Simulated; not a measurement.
# Sensitivity of a calculation on BP (F-43m, 2 atoms in the cell) to its settings

```yaml
crystal:
  lattice:
    - [0.00000, 2.22755, 2.22755]
    - [2.22755, 0.00000, 2.22755]
    - [2.22755, 2.22755, 0.00000]
  atoms:
    - { symbol: B, position: [0.00000, 0.00000, 0.00000] }
    - { symbol: P, position: [0.25000, 0.25000, 0.25000] }
```

Base run A: HSE06, PAW files made with PBE, self-consistent single point.

Its settings: basis.ecutwfc = 420 eV; kpoints.mp_grid.grid = 7 7 7; hamiltonian.xc = hse06; hamiltonian.pseudopotentials = {kind: paw} (the program's default PAW files); scf.occupations.method = fixed.

The starting cell comes from a database of computed structures (which also holds hypothetical and non-ambient phases and stackings), without a prior relaxation at this level. Its lattice was rescaled by a random factor within 2.5 % of one. In the base run, with a pressure of about 9 GPa the cell is away from its equilibrium volume at this level. The program's pressure includes its estimate of the finite-basis (Pulay) stress.

ΔF is the free energy per atom less that of run A. A dash stands where there is no value to compare (another energy zero or no entropy term, no result, no spin, no clean gap, or a mesh too coarse for one). Total energies depend on the potentials, the functional and any Hubbard or dispersion term, so they are compared only between runs that share all of them.

```tsv
run	change	ΔF (meV/atom)	pressure (GPa)	gap on the mesh (eV)
A	base	0.00	8.79	1.882
B	hamiltonian.xc: hse06 → pbe [PBE]	–	11.39	1.156
C	hamiltonian.xc: hse06 → pbe0 [PBE0]	–	8.69	2.575
D	scf.convergence.dr2_threshold: default (1e-07 eV) → 1e-05 eV	0.00	8.78	1.882
E	scf.mixing.algorithm: default (the program chose MSR1) → broyden; scf.mixing.beta: default → 0.9	0.00	8.79	1.882
```

Run B against A: The pressure goes from 8.79 to 11.39 GPa and the gap on the mesh goes from 1.882 to 1.156 eV.

Run D against A: The free energy hardly moves (within 1 meV/atom), the pressure hardly moves (8.79 to 8.78 GPa) and the gap on the mesh stays at 1.882 eV.

Run C against A: The pressure goes from 8.79 to 8.69 GPa and the gap on the mesh goes from 1.882 to 2.575 eV.

Keys are those of the program.
